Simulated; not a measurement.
Take ZnSe in the rock salt structure (space group Fm-3m, No. 225; a hypothetical phase, not in the database extracts checked; relaxed with 0.1 eV smearing) as the base.

```yaml
crystal:
  lattice:
    - [0.00000, 2.63555, 2.63555]
    - [2.63555, 0.00000, 2.63555]
    - [2.63555, 2.63555, 0.00000]
  atoms:
    - { symbol: Zn, position: [0.00000, 0.00000, 0.00000] }
    - { symbol: Se, position: [0.50000, 0.50000, 0.50000] }
```

Cartesian axes are those of the cell as printed.

Level of theory: PBEsol (PAW, without spin-orbit coupling).

Base values:

| Quantity | Result |
|---|---|
| Shortest interatomic distance | 2.636 Å |

Now apply this change: tensile biaxial strain of 2.03 % in the plane normal to [001], as in epitaxy on a mismatched substrate; the out-of-plane cell vector and the atoms relax.

**Question.** What happens to the energy relative to the base?

**Answer.** The energy increases by 6.5 meV/atom.

**Question.** What does the calculation give for the in-plane stress after the change?

**Answer.** The mean in-plane stress (compression positive) comes out as -2.7 GPa.

**Question.** What does the calculation give for the shortest interatomic distance after the change?

**Answer.** The shortest interatomic distance falls by 0.039 Å to 2.597 Å.

**Question.** Estimate the effect on the out-of-plane strain.

**Answer.** The out-of-plane strain is -1.47 %.

Stability against distortions was not tested. The base started in Pnma and relaxed to Fm-3m at this level. All final runs are without spin polarisation.
